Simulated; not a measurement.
Partial pair distribution functions of a relaxed model of hydrogenated amorphous carbon (C$_{60}$H$_{8}$), broadened by 0.06 Å; density 1.86 g/cm³. Calculation: PBE, scalar-relativistic without spin-orbit coupling (plane waves to 420 eV, PAW).

The cell was made by melting and quenching with the CHGNet potential and then relaxed with DFT. The hot cell started wider than the set density and was brought back towards it in steps. It is the lowest in DFT energy of 2 quenches. It is a model cell: composition and starting density were chosen by hand, and all elements were melted together. No dispersion term was used. A short ab initio anneal came between quench and relaxation. Its density started from a set value of 1.86 and ended at 1.86 g/cm³. Cooling (nominally 320 K/ps over its main leg) ran many orders faster than in experiment, which tends to leave more defects and strain. One small periodic cell is one sample of the glass; other quenches scatter about these values. The volume was held where the preparation left it, at a PBE pressure of 5.1 GPa. Stress components on the final sampling reach 9.9 GPa. On a 2×2×2 Γ-centred mesh force components of up to 0.34 eV/Å stay, since the relaxation ran on one k-point at (1/4, 1/4, 1/4).

| r (Å) | g C-C | g C-H | g H-H |
|---|---|---|---|
| 0.85 | 0.00 | 0.00 | 0.00 |
| 0.95 | 0.00 | 0.41 | 0.00 |
| 1.05 | 0.00 | 4.04 | 0.00 |
| 1.15 | 0.00 | 2.72 | 0.00 |
| 1.25 | 0.30 | 0.13 | 0.00 |
| 1.35 | 4.27 | 0.00 | 0.00 |
| 1.45 | 6.33 | 0.00 | 0.00 |
| 1.55 | 1.39 | 0.00 | 0.01 |
| 1.65 | 0.05 | 0.00 | 0.69 |
| 1.75 | 0.00 | 0.00 | 3.44 |
| 1.85 | 0.00 | 0.00 | 1.07 |
| 1.95 | 0.00 | 0.15 | 0.02 |
| 2.05 | 0.00 | 1.39 | 0.00 |
| 2.15 | 0.21 | 2.02 | 0.00 |
| 2.25 | 1.11 | 1.22 | 0.00 |
| 2.35 | 1.94 | 1.56 | 0.01 |
| 2.45 | 2.24 | 1.49 | 0.53 |
| 2.55 | 1.54 | 1.47 | 2.01 |
| 2.65 | 0.96 | 1.16 | 3.09 |
| 2.75 | 0.67 | 0.80 | 2.50 |
| 2.85 | 0.67 | 0.82 | 0.93 |
| 2.95 | 0.52 | 0.89 | 0.04 |
| 3.05 | 0.36 | 1.07 | 0.01 |
| 3.15 | 0.41 | 0.74 | 0.43 |
| 3.25 | 0.56 | 0.83 | 0.97 |
| 3.35 | 0.52 | 1.46 | 0.14 |
| 3.45 | 0.73 | 1.25 | 0.00 |
| 3.55 | 1.12 | 0.87 | 0.08 |
| 3.65 | 1.42 | 1.01 | 0.87 |
| 3.75 | 1.32 | 1.35 | 1.89 |
| 3.85 | 1.06 | 1.44 | 1.51 |
| 3.95 | 0.76 | 1.15 | 0.49 |
| 4.05 | 0.72 | 0.96 | 0.64 |
| 4.15 | 1.00 | 0.92 | 0.52 |
| 4.25 | 1.12 | 1.01 | 1.37 |
| 4.35 | 1.01 | 1.30 | 0.80 |

Within 1.70 Å each C has 2.90 C neighbours on average.
